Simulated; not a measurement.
The parent structure is a 16-atom supercell of InSe in the beta-GaS type structure (space group P6_3/mmc, No. 194; a = 3.953 Å, c = 16.309 Å; layered, stacked along the Cartesian z axis) at its relaxed geometry.

All numbers come from PBEsol-D3(BJ) (PAW, spin-orbit coupling left out), earlier PAW set.

For the base:

The pressure is 0.0 GPa.

The change: a neutral O on a Se site, atoms relaxed at fixed cell, starting from a slightly rattled geometry.

Tabulated Pauling electronegativity and covalent radius: Se 2.55, 1.20 Å; O 3.44, 0.66 Å.

### Question
What happens to the largest displacement of a host atom from its site in the perfect cell?

### Answer
The largest displacement of a host atom from its site in the perfect cell is 0.27 Å.

### Question
How does this affect the pressure?

### Answer
The pressure goes from zero to -1.6 GPa.

### Question
Estimate the effect on the shift of the substituted atom off its lattice site.

### Answer
The shift of the substituted atom off its lattice site comes out as 0.63 Å.

In so small a cell the defect repeats every few ångströms: this is an ordered compound, not a dilute defect. The defect cell was run spin-polarised and ends non-magnetic (0.0 μB), as expected for O in place of isovalent Se.
